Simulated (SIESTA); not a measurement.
Checking a run of SIESTA on ZrSiO4 (I4_1/amd, 12 atoms in the cell). The aim is a self-consistent single point with DFT, GGA PBE, numerical atomic orbitals DZP, PseudoDojo PBE standard norm-conserving potentials (rewritten from UPF to PSML).

Cell that was meant: a = 5.5473 Å, b = 5.5473 Å, c = 5.5473 Å, α = 106.90°, β = 106.90°, γ = 114.74°.

Part of the input:

```
XC.authors                   PBE
PAO.BasisSize                DZP
PAO.EnergyShift              0.01 Ry
PAO.SplitNorm                0.001
PAO.SplitTailNorm            false
MeshCutoff                   350 Ry
%block kgrid.MonkhorstPack
    4   0   0  0.0
```

Log, with long lists cut:

```
reinit: Reading from file input.fdf

reinit: System Name: ZrSiO4
reinit: System Label: zrsio4

   [... lines left out ...]
        3.303500   -3.303500    2.991000
        3.303500    3.303500   -2.991000

outcell: Cell vector modules (Ang)   :    5.547279    5.547279    5.547279
outcell: Cell angles (23,13,12) (deg):    106.9010    106.9010    114.7439
outcell: Cell volume (Ang**3)        :    130.5645
new_DM -- step:     1
Initializing Density Matrix...

Attempting to read DM from file... Failed...
DM filled with atomic data:

InitMesh: MESH = 54 x 54 x 60 = 174960
InitMesh: Mesh cutoff (required, used) =   350.000   369.242 Ry

stepf: Fermi-Dirac step function
        iscf     Eharris(eV)        E_KS(eV)     FreeEng(eV)     dDmax    Ef(eV) dHmax(eV)
   scf:    1    -6552.989155    -6585.419622    -6585.419622 15.177451 -5.237592  8.685859
   scf:    2    -6605.993095    -6597.550484    -6597.550484  4.577449 -5.003709  3.580512
   scf:    3    -6599.611323    -6599.333467    -6599.333467  2.903910 -4.108758  0.380014
   scf:    4    -6599.347327    -6599.370097    -6599.370097  0.651771 -4.038271  0.546951
   scf:    5    -6599.398691    -6599.386042    -6599.386042  0.164145 -4.193107  0.256488
   [... lines left out ...]
   scf:    8    -6599.392070    -6599.391570    -6599.391570  0.052930 -4.268873  0.011787
   scf:    9    -6599.391582    -6599.391578    -6599.391578  0.003175 -4.273038  0.000758
   scf:   10    -6599.391578    -6599.391578    -6599.391578  0.000388 -4.273351  0.000149
   scf:   11    -6599.391578    -6599.391578    -6599.391578  0.000066 -4.273271  0.000085
   scf:   12    -6599.391578    -6599.391578    -6599.391578  0.000028 -4.273302  0.000001
   scf:   13    -6599.391578    -6599.391578    -6599.391578  0.000001 -4.273302  0.000000
SCF Convergence by DM+H criterion
max |DM_out - DM_in|         :     0.0000011839
max |H_out - H_in|      (eV) :     0.0000003090
SCF cycle converged after 13 iterations

Using DM_out to compute the final energy and forces

siesta: E_KS(eV) =            -6599.3916

siesta: E_KS - E_eggbox =     -6599.3916

siesta: Atomic forces (eV/Ang):
     1    0.001641   -0.001639    0.000000
     2    0.002229   -0.002229    0.000001
     3   -0.003232    0.003231   -0.000000
     4   -0.002590    0.002589   -0.000002
     5   -0.000482   -0.616838   -0.592493
     6    0.655732   -0.000509   -0.579081
     7   -0.000781    0.609950   -0.614287
     8   -0.624626    0.000896   -0.608778
     9   -0.000896    0.624627    0.608778
    10    0.616837    0.000481    0.592493
   [... lines left out ...]
siesta: FreeEng =     -6599.391578
siesta: Cell volume =        130.564475 Ang**3
siesta:          94.65269203         65.31876365  kBar
   [... lines left out ...]
     2     0.822720   11.177280  Zr
     3     0.105229    3.894771  Si
     4     0.104383    3.895617  Si
     5    -0.231911    6.231911  O
     6    -0.231759    6.231759  O
     7    -0.231861    6.231861  O
     8    -0.231742    6.231742  O
     9    -0.231743    6.231743  O
    10    -0.231913    6.231913  O
    11    -0.231759    6.231759  O
    12    -0.231861    6.231861  O
 Total     0.000000
```

Question: Is this run sound? If not, what is wrong?

Answer: The run is not sound. The fault is a split norm that is too small. The split norm sets where the second zeta departs from the first. With so small a value the two are almost the same, which makes the basis nearly linearly dependent. To fix it, use the usual split norm. The run converged in 13 iterations without an error; against the sound input the free energy drops by 11.0 meV/atom, the pressure goes from 9.04 to 9.47 GPa, the largest force goes from 0.691 to 0.875 eV/Å and the gap on the mesh goes from 4.435 to 4.375 eV. The full log also holds: “* WARNING: effective split_norm is quite small. Orbitals will be very similar.”.

An input that runs soundly differs in these lines (not the only fix; some lines may just follow from the change or write a value another way):
```diff
-PAO.SplitNorm                0.001
-PAO.SplitTailNorm            false
```

With that input, the run converged in 11 iterations: free energy E − TS -6599.2599 eV; top of the valence band (on the code's own zero) -7.25 eV; gap on the k-point mesh 4.43 eV; pressure 9.04 GPa; largest force (vector length) 0.691 eV/Å (DFT, GGA PBE, numerical atomic orbitals DZP, PseudoDojo PBE standard norm-conserving potentials (rewritten from UPF to PSML)).

On the sound input: the starting cell comes from a database of published, mostly measured structures (it also holds non-ambient and calculated ones), without a prior relaxation at this level. Values carry the incompleteness of an atom-centred basis. With a pressure of about 9 GPa the cell is away from its equilibrium volume at this level.
